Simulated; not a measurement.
Step 4 of the relaxation of B interstitial in TiSi2 (Fddd), charge 0: positions (Å) and forces (eV/Å). Calculation: PBE, PAW (plane waves to 420 eV). 4×5×4 shifted k-points, no spin polarisation. The relaxation began from host sites. No random moves were made, so the site's symmetry is held. Other starts of this defect can end lower.

```
49
Lattice="9.6101 0.0000 0.0000 0.0000 8.2645 0.0000 0.0000 0.0000 8.5665" Properties=species:S:1:pos:R:3:forces:R:3 pbc="T T T"
Ti     0.0000     0.0000     4.1339    0.0000    0.0000    0.6803
Ti     0.0000     4.1323    -0.0086    0.0000    0.0000   -0.1694
Ti     1.2100     2.0575     6.4686   -0.1090    0.2720   -0.6682
Ti     1.2083     6.2425     2.1267   -0.2332   -0.0029    0.1193
Ti     2.3373    -0.0741    -0.0153    0.6021    0.8973    0.1711
Ti     2.3571     4.0982     4.2491    0.5067    0.3411    0.2779
Ti     3.6238     2.0812     2.1507    0.2780    0.3212    0.0602
Ti     3.6190     6.1941     6.4186   -0.1649    0.0418    0.2170
Si    -0.2067     1.4696    -0.1511    0.8020    0.5199   -0.4918
Si    -0.0159     2.7362     4.3213    0.0513    0.2866   -0.3092
Si     0.0159     5.5283     4.3213   -0.0513   -0.2866   -0.3092
Si     0.2067     6.7950    -0.1511   -0.8020   -0.5199   -0.4918
Si     1.5312     0.8124     2.2917   -0.6607   -0.0625   -0.1366
Si     1.1531     3.3652     2.1060    0.2405    0.2773    0.3656
Si     1.2379     4.8423     6.4202   -0.1485   -0.0413    0.0464
Si     1.2181     7.6443     6.3070   -0.0257   -0.3917    0.1744
Si     2.5057     1.3883     4.3933   -0.0867    0.0340   -0.0251
Si     2.4054     2.7568     0.0155   -0.0511    0.0849   -0.1044
Si     2.4537     5.4662     0.0172   -0.0524   -0.1725   -0.2313
Si     2.4575     6.8699     4.2503   -0.1109    0.0774    0.0086
Si     3.6153     0.6694     6.4733    0.0424    0.1231   -0.0257
Si     3.5830     3.4044     6.4218    0.0789    0.0585    0.0145
Si     3.5905     4.8674     2.1438    0.0604   -0.1775    0.0100
Si     3.6316     7.5598     2.1175    0.1309   -0.2194    0.1613
Ti     4.8051     0.0000     4.3120    0.0000    0.0000   -0.2921
Ti     4.8051     4.1323    -0.0062    0.0000    0.0000    0.0309
Ti     5.9911     2.0704     6.4186    0.1649   -0.0418    0.2170
Ti     5.9863     6.1833     2.1507   -0.2780   -0.3212    0.0602
Ti     7.2728     0.0741    -0.0153   -0.6021   -0.8973    0.1711
Ti     7.2531     4.1663     4.2491   -0.5067   -0.3411    0.2779
Ti     8.4018     2.0220     2.1267    0.2332    0.0029    0.1193
Ti     8.4001     6.2070     6.4686    0.1090   -0.2720   -0.6682
Si     4.7832     1.3345     0.0013    0.1138    0.1313   -0.0358
Si     4.8169     2.8254     4.2933   -0.0191   -0.0468   -0.0193
Si     4.7932     5.4391     4.2933    0.0191    0.0468   -0.0193
Si     4.8269     6.9300     0.0013   -0.1138   -0.1313   -0.0358
Si     5.9785     0.7047     2.1175   -0.1309    0.2194    0.1613
Si     6.0196     3.3971     2.1438   -0.0604    0.1775    0.0100
Si     6.0271     4.8601     6.4218   -0.0789   -0.0585    0.0145
Si     5.9948     7.5951     6.4733   -0.0424   -0.1231   -0.0257
Si     7.1527     1.3946     4.2503    0.1109   -0.0774    0.0086
Si     7.1564     2.7983     0.0172    0.0524    0.1725   -0.2313
Si     7.2047     5.5077     0.0155    0.0511   -0.0849   -0.1044
Si     7.1044     6.8762     4.3933    0.0867   -0.0340   -0.0251
Si     8.3921     0.6202     6.3070    0.0257    0.3917    0.1744
Si     8.3722     3.4222     6.4202    0.1485    0.0413    0.0464
Si     8.4570     4.8993     2.1060   -0.2405   -0.2773    0.3656
Si     8.0789     7.4521     2.2917    0.6607    0.0625   -0.1366
B      0.0000     0.0000     1.2284    0.0000    0.0000    0.5922
```

The cell's energy here lies 0.55 eV above the relaxed end, reached after 7 steps.
